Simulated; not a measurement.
ZnS under load (space group I-4m2), PBE with spin-orbit coupling, rigid bands. Condition of this run: uniaxial stress along [001] of -5 GPa (compression positive) (the target of the relaxation). Band gap 1.95 eV, N_c = 1.92e18 cm⁻³ and N_v = 2.72e19 cm⁻³ at 300 K, conductivity masses along z (a = (0.00, 2.61, 2.88) Å; b = (2.61, 0.00, 2.88) Å; c = (2.61, 2.61, 0.00) Å) of 0.180 mₑ (electrons) and 0.770 mₑ (holes). Take k_BT = 0.02585 eV.

**Question.** What thermal injection velocity √(2k_BT/πm) limits a ballistic channel along the direction named?

**Answer.** 1.27e7 cm/s for electrons and 6.13e6 cm/s for holes, a ratio of √(m_h/m_e) = 2.07, for dilute carriers.

**Question.** Find the intrinsic carrier density and the intrinsic Fermi level.

**Answer.** n_i = √(N_c N_v) exp(−E_g/2k_BT) = 7.23e18 × exp(−37.71) = 3.0e2 cm⁻³. The level lies (k_BT/2) ln(N_v/N_c) = 34 meV from mid-gap (positive towards the conduction band). Each 0.1 eV added to the gap lowers n_i by a factor of 6.9. PBE makes the gap of ZnS far too small, so the real intrinsic density is many orders of magnitude lower than this.

**Question.** A film of it is 3 nm thick, with its normal along the direction named. Estimate the confinement energies in an infinite well.

**Answer.** ħ²π²/(2m t²) = 0.376 eV·nm²/(m/mₑ × t²) gives 232 meV for electrons and 54.3 meV for holes, so the gap would widen to about 2.24 eV. Finite barriers and nonparabolic bands lower this, and with several valleys or bands the heaviest mass along the normal sets the lowest level, not this average.

Rigid bands with the computed PBE gap, which is well below the real one, also for the film; masses take one relaxation time for all states. Geometry: cell and atoms relaxed with PBEsol.
